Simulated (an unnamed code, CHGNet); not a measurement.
TaN (P-6m2, No. 187; start mp-1459; another space group than a measured phase of this formula): properties by level of theory

```json
[
 {"level (code)": "CHGNet 0.3.0 (CHGNet)", "equilibrium lattice constant a (Å)": "2.937", "lattice parameter c (Å)": "___"},
 {"level (code)": "r²SCAN (unnamed code)", "equilibrium lattice constant a (Å)": "2.936", "lattice parameter c (Å)": "2.885"},
 {"level (code)": "r²SCAN+rVV10 (unnamed code)", "equilibrium lattice constant a (Å)": "2.930", "lattice parameter c (Å)": "2.880"}
]
```

Task: Complete the blanks.

Result: 
- CHGNet 0.3.0 (CHGNet), lattice parameter c (Å): 2.922

Caveats: the relaxation could not lower the start's symmetry, so the cell can be a saddle point above a distorted one (CHGNet 0.3.0, r²SCAN, r²SCAN+rVV10). The unnamed code's density-functional and Hartree–Fock values are scalar-relativistic unless marked +SOC, with PAW data made under PBE.

Static lattice: no zero-point or thermal effects.

A start named mp-… is a Materials Project structure, which can be a computed phase never made.

The unnamed code is a first-principles code.
